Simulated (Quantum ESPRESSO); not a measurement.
Quantum ESPRESSO 7.5, DFT, PBE, plane waves, PseudoDojo 0.5 standard norm-conserving PBE (local tails restored to the Coulomb form): 3C-SiC, 2 atoms. Basis and mesh were picked for this test and aren't claimed converged.

```
Item                                               Result
------------------------  -------------------------------
cell                      3.08, 3.08, 3.08 Å; 60, 60, 60°
task                                                  scf
k mesh                                           10×10×10
ecutwfc                                             82 Ry
ecutrho                                            328 Ry
occupations                                         fixed
nosym                                                true
noinv                                                true
conv_thr                                         2e-09 Ry
tprnfor                                              true
tstress                                             false
k-point pools (-nk)                                    16
diagonalization                           david (default)
mixing_mode                               plain (default)
mixing_beta                                 0.7 (default)
mixing_ndim                                   8 (default)
k-points computed                                    1000
bands                                                   4
electrons                                               8
G-vectors of the density                            14163
FFT grid                                         36×36×36
```

Machine: one whole node, AMD EPYC (Zen 5), 96 cores on 1 socket, no SMT, 12 L3 cache groups.

Run on 16 ranks, it takes 6.1 s from launch to exit:

```bash
OMP_NUM_THREADS=1 mpirun -np 16 pw.x -nk 16 -in pw.in
```

From its output:

```
     Parallel version (MPI & OpenMP), running on      16 processor cores
     Number of MPI processes:                16
     Threads/MPI process:                     1
     K-points division:     npool     =      16
     Subspace diagonalization in iterative solution of the eigenvalue problem:
     a serial algorithm will be used
     Using Slab Decomposition
     number of atoms/cell      =            2
     number of electrons       =         8.00
     number of Kohn-Sham states=            4
     kinetic-energy cutoff     =      82.0000  Ry
     charge density cutoff     =     328.0000  Ry
     scf convergence threshold =      2.0E-09
     mixing beta               =       0.7000
     number of iterations used =            8  plain     mixing
     No symmetry found
     number of k points=  1000
     Dense  grid:    14163 G-vectors     FFT dimensions: (  36,  36,  36)
     Estimated max dynamical RAM per process >      20.41 MB
     Estimated total dynamical RAM >     274.67 MB
...
     init_run     :      0.64s CPU      0.64s WALL (       1 calls)
     electrons    :      4.75s CPU      4.81s WALL (       1 calls)
     forces       :      0.05s CPU      0.05s WALL (       1 calls)

     Called by init_run:
     wfcinit      :      0.30s CPU      0.30s WALL (       1 calls)
     potinit      :      0.04s CPU      0.05s WALL (       1 calls)
     hinit0       :      0.29s CPU      0.29s WALL (       1 calls)

     Called by electrons:
     c_bands      :      3.98s CPU      4.02s WALL (      13 calls)
     sum_band     :      0.61s CPU      0.62s WALL (      13 calls)
     v_of_rho     :      0.11s CPU      0.12s WALL (      14 calls)
     mix_rho      :      0.01s CPU      0.01s WALL (      13 calls)

     Called by c_bands:
     init_us_2    :      0.42s CPU      0.43s WALL (    1764 calls)
     cegterg      :      3.05s CPU      3.08s WALL (     819 calls)

     Called by *egterg:
     cdiaghg      :      0.04s CPU      0.04s WALL (    3270 calls)
     h_psi        :      3.03s CPU      3.06s WALL (    3333 calls)
     g_psi        :      0.05s CPU      0.05s WALL (    2451 calls)

     Called by h_psi:
     h_psi:calbec :      0.14s CPU      0.14s WALL (    3333 calls)
     vloc_psi     :      2.78s CPU      2.81s WALL (    3333 calls)
     add_vuspsi   :      0.09s CPU      0.09s WALL (    3333 calls)

     General routines
     calbec       :      0.14s CPU      0.14s WALL (    3585 calls)
     fft          :      0.17s CPU      0.17s WALL (     150 calls)
     ffts         :      0.00s CPU      0.00s WALL (      13 calls)
     fftw         :      2.80s CPU      2.82s WALL (   27022 calls)

     Parallel routines

     PWSCF        :      5.49s CPU      5.56s WALL
```

Times are wall-clock medians of two to five runs, from launch to exit, with nothing else on the machine. Unless noted, each process is bound to its own block of adjacent cores. The build: conda-forge: Open MPI 5.0, OpenMP, OpenBLAS 0.3.34 (pthreads), FFTW, ScaLAPACK, ELPA; another build can shift the numbers. Scratch files lie in a memory file system.

Problem. Read the timing block: which change would cut the largest part, on the same cores and with the result kept within 1.0 meV/atom in energy?

Solution. The largest part is FFTs of H·ψ (vloc_psi), 46 % of the time from launch to exit. One change that relieves it (others may too): going from nosym = true to nosym = false (default), one of the fastest among the values tried that keep the result: 6.1 s to 1.5 s (4.1× as fast). The largest move is in FFTs of H·ψ (vloc_psi): 2.8 s to 0.29 s. SCF iterations go from 13 to 10. These two results differ by: energy under 0.001 meV/atom. That run keeps noinv = true. Others tried, with noinv = false (default): nosym = false (1.5 s); nosym = true (3.7 s). Launch, exit and the like take 0.55 s of the 1.5 s.
